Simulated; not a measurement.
A computed series for Ge2Sb2Te5: response to strain

Base system: Ge2Sb2Te5 in the ordered Petrov stacking (space group P-3m1, No. 164; a = 4.213 Å, c = 17.689 Å). Here the Ge layers lie next to the van der Waals gap and the Sb layers inside the block; the Kooi stacking, with Ge and Sb swapped, is usually found lower in energy by DFT and was not run here. Axes: x lies along a and z along c of the hexagonal cell.

Strains are applied to the cell and any free atomic positions relax; under biaxial strain the out-of-plane vector relaxes too.

All numbers come from plane-wave PAW DFT at the r2SCAN+rVV10 level (unnamed code 500 eV), spin-orbit coupling left out.

Notes on the quantities. pressure: mean of the normal stresses, compression positive.

```csv
case,volume per atom,pressure,space group
base,30.22 Å³,0.0 GPa,P-3m1 (No. 164)
"biaxial strain −0.62 %, plane normal [001], relaxed out of plane",30.05 Å³,0.3 GPa,P-3m1 (No. 164)
"biaxial strain +1.45 %, plane normal [001], relaxed out of plane",30.59 Å³,-0.7 GPa,P-3m1 (No. 164)
"biaxial strain +3.12 %, plane normal [001], relaxed out of plane",31.04 Å³,-1.5 GPa,P-3m1 (No. 164)
isotropic strain −3.09 %,27.50 Å³,4.2 GPa,P-3m1 (No. 164)
uniaxial strain ε_xx = −2.48 %,29.47 Å³,1.1 GPa,C2/m (No. 12)
uniaxial strain ε_zz = +1.22 %,30.59 Å³,-0.3 GPa,P-3m1 (No. 164)
uniaxial strain ε_zz = +1.49 %,30.67 Å³,-0.3 GPa,P-3m1 (No. 164)
```

Whether these cells are dynamically stable was not tested. All final runs are without spin polarisation.
